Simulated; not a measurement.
An input (PBE (plane waves to 420 eV, PAW, spin-orbit coupling left out)):

Input:
```yaml
crystal:
  lattice:
    - [3.8638282548, 0, 0]
    - [1.9319141274, 3.3461734245, 0]
    - [0, 0, 16.5774012797]
  atoms:
    - { symbol: O, position: [0.6666666667, 0.1666666667, 0.4524231436] }
    - { symbol: Ce, position: [0.3333333333, -0.1666666667, 0.5] }
    - { symbol: O, position: [1, 0.5, 0.5475768564] }
basis: { ecutwfc: 420, ecutrho_ratio: 4, xc_grid: 2, fft_grid_basis: typed }
kpoints: { mp_grid: { grid: [10, 10, 1] } }
hamiltonian:
  xc: pbe
  dispersion: none
  pseudopotentials: { kind: paw }
scf: { occupations: { method: fermi_dirac, width: 0.05 }, convergence: { dr2_threshold: 0.0000000003 } }
relax: { f_tol: 0.01, max_steps: 50 }
output: { forces: true, stress: true }
checkpoint: { write: state.ck, write_every: 1000 }
```

Question: Which symmetry and how many k-points will the program report, and about how many plane waves at Γ?

Answer: Space group P-3m1 (ITA 164) with 12 operations, k-points 14 of 100, and 4219 plane waves at Γ.

Stability against distortions was not tested. All final runs are without spin polarisation. The cell was made from CeO2 in the fluorite structure (space group Fm-3m, No. 225) by this change: a free-standing slab of 1 layer (3 atoms, 3 a layer) is cut normal to [111], with 15 Å of vacuum and the in-plane cell held at bulk.
